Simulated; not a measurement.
Consider BP in the zinc blende structure (space group F-43m, No. 216; a = 4.520 Å). Axes: x, y, z lie along the cube axes.

Perturbation: biaxial strain +0.77 %, plane normal [001], relaxed out of plane (Cartesian); in-plane vectors clamped, the third vector and the atoms free.

Levels (PAW): PBEsol (420 eV, spin-orbit coupling left out); r2SCAN (500 eV, spin-orbit coupling left out).

The geometry is relaxed with PBEsol.

| Item | Result |
|---|---|
| PBEsol band gap | 0.98 eV |
| PBEsol hole mass | 0.34 mₑ out of plane, 0.24 mₑ in plane (at Γ) |
| PBEsol pressure | -1.95 GPa |

Task: How does going to r2SCAN change the band gap, hole mass and pressure?

Result: The band gap increases by 0.27 eV to 1.25 eV; the hole mass goes from 0.34 mₑ out of plane, 0.24 mₑ in plane (at Γ) to 0.32 mₑ out of plane, 0.23 mₑ in plane (at Γ); the pressure grows by 1.80 GPa (-1.95 GPa → -0.15 GPa).

Single points use the geometry relaxed with PBEsol. Their cutoffs differ, which shifts pressures a little. Masses are band curvatures over ±0.01 Å⁻¹ around the edge. No phonon test of stability was made.
